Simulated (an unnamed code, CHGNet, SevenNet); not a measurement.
**SnF₄ (I4/mmm, No. 139): properties by level of theory**

```json
[
 {"level (code)": "CHGNet 0.3.0", "equilibrium lattice constant a (Å)": "4.158", "c axis length (Å)": "[?]"},
 {"level (code)": "SevenNet-0", "equilibrium lattice constant a (Å)": "4.152", "c axis length (Å)": "8.307"},
 {"level (code)": "SevenNet-l3i5", "equilibrium lattice constant a (Å)": "4.157", "c axis length (Å)": "[?]"},
 {"level (code)": "PBE (unnamed code)", "equilibrium lattice constant a (Å)": "[?]", "c axis length (Å)": "8.810"},
 {"level (code)": "r²SCAN (unnamed code)", "equilibrium lattice constant a (Å)": "[?]", "c axis length (Å)": "7.867"}
]
```

Task: Complete the blanks.

Result: 
- CHGNet 0.3.0, c axis length (Å): 8.976
- SevenNet-l3i5, c axis length (Å): 8.592
- PBE (unnamed code), equilibrium lattice constant a (Å): 4.161
- r²SCAN (unnamed code), equilibrium lattice constant a (Å): 4.077

The unnamed code's density-functional and Hartree–Fock values are scalar-relativistic unless marked +SOC, with PAW data made under PBE.

Static lattice: no zero-point or thermal effects.
